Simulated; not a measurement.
Step 2 of the relaxation of C interstitial in bcc Mo, charge 0: positions (Å) and forces (eV/Å). All values below come from PBE, PAW (plane waves to 420 eV). 4×4×4 shifted k-points, no spin polarisation. The relaxation began from host sites. No random moves were made, so the site's symmetry is held. Other starts of this defect can end lower.

```
55
Lattice="9.4825 0.0000 0.0000 0.0000 9.4825 0.0000 0.0000 0.0000 9.4825" Properties=species:S:1:pos:R:3:forces:R:3 pbc="T T T"
Mo    -0.0359    -0.0359     0.0000    0.5460    0.5460    0.0000
Mo     1.5804     1.5804     1.7773    0.0000    0.0000    5.7875
Mo    -0.0488    -0.0488     3.1974    0.3231    0.3231   -0.3161
Mo     1.5804     1.5804     4.7412    0.0000    0.0000    0.0000
Mo    -0.0488    -0.0488     6.2851    0.3231    0.3231    0.3161
Mo     1.5804     1.5804     7.7051    0.0000    0.0000   -5.7875
Mo    -0.0359     3.1968     0.0000    0.5460   -0.5460    0.0000
Mo     1.5804     4.7483     1.6095    0.0000    0.0534   -0.1685
Mo    -0.0488     3.2096     3.1974    0.3231   -0.3231   -0.3161
Mo     1.5804     4.7488     4.7412    0.0000    0.0511    0.0000
Mo    -0.0488     3.2096     6.2851    0.3231   -0.3231    0.3161
Mo     1.5804     4.7483     7.8730    0.0000    0.0534    0.1685
Mo    -0.0052     6.3216     0.0000    0.0846    0.0000    0.0000
Mo     1.5804     7.8950     1.6095    0.0000   -0.0534   -0.1685
Mo    -0.0052     6.3216     3.1654    0.0349    0.0000   -0.0860
Mo     1.5804     7.8945     4.7412    0.0000   -0.0511    0.0000
Mo    -0.0052     6.3216     6.3170    0.0349    0.0000    0.0860
Mo     1.5804     7.8950     7.8730    0.0000   -0.0534    0.1685
Mo     3.1968    -0.0359     0.0000   -0.5460    0.5460    0.0000
Mo     4.7483     1.5804     1.6095    0.0534    0.0000   -0.1685
Mo     3.2096    -0.0488     3.1974   -0.3231    0.3231   -0.3161
Mo     4.7488     1.5804     4.7412    0.0511    0.0000    0.0000
Mo     3.2096    -0.0488     6.2851   -0.3231    0.3231    0.3161
Mo     4.7483     1.5804     7.8730    0.0534    0.0000    0.1685
Mo     3.1968     3.1968     0.0000   -0.5460   -0.5460    0.0000
Mo     4.7544     4.7544     1.5844   -0.0733   -0.0733   -0.0568
Mo     3.2096     3.2096     3.1974   -0.3231   -0.3231   -0.3161
Mo     4.7565     4.7565     4.7412   -0.0201   -0.0201    0.0000
Mo     3.2096     3.2096     6.2851   -0.3231   -0.3231    0.3161
Mo     4.7544     4.7544     7.8981   -0.0733   -0.0733    0.0568
Mo     3.1660     6.3216     0.0000   -0.0846    0.0000    0.0000
Mo     4.7544     7.8889     1.5844   -0.0733    0.0733   -0.0568
Mo     3.1660     6.3216     3.1654   -0.0349    0.0000   -0.0860
Mo     4.7565     7.8867     4.7412   -0.0201    0.0201    0.0000
Mo     3.1660     6.3216     6.3170   -0.0349    0.0000    0.0860
Mo     4.7544     7.8889     7.8981   -0.0733    0.0733    0.0568
Mo     6.3216    -0.0052     0.0000    0.0000    0.0846    0.0000
Mo     7.8950     1.5804     1.6095   -0.0534    0.0000   -0.1685
Mo     6.3216    -0.0052     3.1654    0.0000    0.0349   -0.0860
Mo     7.8945     1.5804     4.7412   -0.0511    0.0000    0.0000
Mo     6.3216    -0.0052     6.3170    0.0000    0.0349    0.0860
Mo     7.8950     1.5804     7.8730   -0.0534    0.0000    0.1685
Mo     6.3216     3.1660     0.0000    0.0000   -0.0846    0.0000
Mo     7.8889     4.7544     1.5844    0.0733   -0.0733   -0.0568
Mo     6.3216     3.1660     3.1654    0.0000   -0.0349   -0.0860
Mo     7.8867     4.7565     4.7412    0.0201   -0.0201    0.0000
Mo     6.3216     3.1660     6.3170    0.0000   -0.0349    0.0860
Mo     7.8889     4.7544     7.8981    0.0733   -0.0733    0.0568
Mo     6.3216     6.3216     0.0000    0.0000    0.0000    0.0000
Mo     7.8889     7.8889     1.5844    0.0733    0.0733   -0.0568
Mo     6.3216     6.3216     3.1645    0.0000    0.0000   -0.0658
Mo     7.8867     7.8867     4.7412    0.0201    0.0201    0.0000
Mo     6.3216     6.3216     6.3180    0.0000    0.0000    0.0658
Mo     7.8889     7.8889     7.8981    0.0733    0.0733    0.0568
C      1.5804     1.5804     0.0000    0.0000    0.0000    0.0000
```

The cell's energy here lies 1.06 eV above the relaxed end, reached after 6 steps.
